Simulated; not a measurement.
```xyz
32
Lattice="3.8820 0.0000 0.0000 0.0000 6.3958 0.0000 0.0000 0.0000 24.8850" Properties=species:S:1:pos:R:3 pbc="T T T"
Ga     0.0000    -0.2155    -0.2023
P      0.0000     2.1565    -0.0351
Ga     1.9410     2.9409     1.0559
P      1.9410     5.3322     0.9066
Ga     1.9410    -0.2417     3.1590
P      1.9410     2.1440     3.2914
Ga     0.0000     2.9547     4.3973
P      0.0000     5.3438     4.2859
Ga     0.0000    -0.2432     6.5256
P      0.0000     2.1459     6.6370
Ga     1.9410     2.9562     7.7640
P      1.9410     5.3419     7.6316
Ga     1.9410    -0.2569     9.8671
P      1.9410     2.1344    10.0163
Ga     0.0000     2.9824    11.1252
P      0.0000     5.3544    10.9580
Cd     0.0000     0.1831    13.1927
O      0.0000     2.5477    12.9986
Cd     1.9410     3.5231    13.9254
O      1.9410     5.7879    14.0878
Cd     1.9410     0.3301    16.1162
O      1.9410     2.6485    15.9822
Cd     0.0000     3.5402    16.8288
O      0.0000     5.8460    16.9162
Cd     0.0000     0.3424    18.9792
O      0.0000     2.6481    18.8918
Cd     1.9410     3.5280    19.6918
O      1.9410     5.8463    19.8258
Cd     1.9410     0.3253    21.8826
O      1.9410     2.5900    21.7202
Cd     0.0000     3.3809    22.6153
O      0.0000     5.7456    22.8094
```

Levels used, each named beside its values: PBE (plane waves to 420 eV, PAW); HSE06 (plane waves to 420 eV, PAW); HSE06 with spin-orbit coupling (plane waves to 420 eV, PAW). Geometries and values that name no level are of the first. Values not marked SOC have no spin–orbit coupling; PBE usually gives semiconductors too small a gap against experiment. Its k-point mesh 8×5×2, Fermi–Dirac width 0.01 eV. HSE06 ran on meshes of its own (4×3×1); its edges and gaps are taken over the mesh and over extra points off it, mostly where PBE has its edges.

### Question
This cell holds two materials in layers. Name them, and give its gap.

### Answer
A (10-10) superlattice of 4 layers of GaP and 4 of CdO (both in the wurtzite type), in-plane lattice that of GaP; the cell holds Ga8P8Cd8O8 (GaP and CdO held in this type, which need not be the stable form).
- strain of bulk CdO held on this lattice, in plane and along the normal: +5.78 and +10.34 %, then -9.83 %
- the gap is close to zero at every level: the values below are the smallest separations at the sampled k-points, so a finer mesh may close them, and neither a true gap nor an order of the levels follows from them
- PBE gap of the superlattice over the mesh and listed points off it: at most 0.08 eV
- HSE06 gap of the superlattice over the mesh and listed points off it: under 0.05 eV
- HSE06+SOC gap of the superlattice over the mesh and listed points off it: under 0.05 eV
